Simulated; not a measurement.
# Effective masses and thermopower of SnO₂ under load (space group P4_2/mnm)

Here is the system:

```
SnO2
1.0
    4.73709     0.00000     0.00000
    0.00000     4.73709     0.00000
    0.00000     0.00000     3.22774
Sn O
2 4
Cartesian
  0.00000   0.00000   0.00000
  2.36854   2.36854   1.61387
  1.45120   1.45120   0.00000
  3.28589   3.28589   0.00000
  3.81974   0.91734   1.61387
  0.91734   3.81974   1.61387
```

Method: PBE, rigid bands (plane waves, PAW, scalar-relativistic). Condition of this run: biaxial stress in the c plane of 2 GPa (compression positive) (the target of the relaxation). How the cell was made: cell and atoms relaxed with PBEsol, then loaded as said.

| Quantity | Value |
|---|---|
| band gap | 1.08 eV |
| electron conductivity mass (300 K, dilute) | 0.20 (x), 0.20 (y), 0.182 (z) mₑ |
| hole conductivity mass (300 K, dilute) | 1.45 (x), 1.45 (y), 1.94 (z) mₑ |
| effective density of states N_c (300 K) | 2.1e18 cm⁻³ |
| effective density of states N_v (300 K) | 4.8e19 cm⁻³ |
| density-of-states mass, electrons | 0.188 mₑ |
| density-of-states mass, holes | 1.55 mₑ |
| Seebeck coefficient, n-type 1e19 cm⁻³, 300 K | -113 μV/K |
| best n-type power factor at 300 K for τ = 10 fs (best axis; densities from 1e16 to 1e21 cm⁻³ tried, whether or not they can be reached) | 1.93 μW/(cm·K²) at 1e19 cm⁻³ |
| Seebeck coefficient, p-type 1e19 cm⁻³, 300 K | 348 μV/K |
| best p-type power factor at 300 K for τ = 10 fs (best axis; densities from 1e16 to 1e21 cm⁻³ tried, whether or not they can be reached) | 5.1 μW/(cm·K²) at 1e20 cm⁻³ |

Rigid bands; masses and Seebeck coefficients take one relaxation time τ for all states and one kind of carrier; polarons and phonon drag are left out. Spin-orbit coupling is left out; where it splits the top of the valence band, N_v and the p-type Seebeck coefficient come out somewhat high without it. Geometry: cell and atoms relaxed with PBEsol.
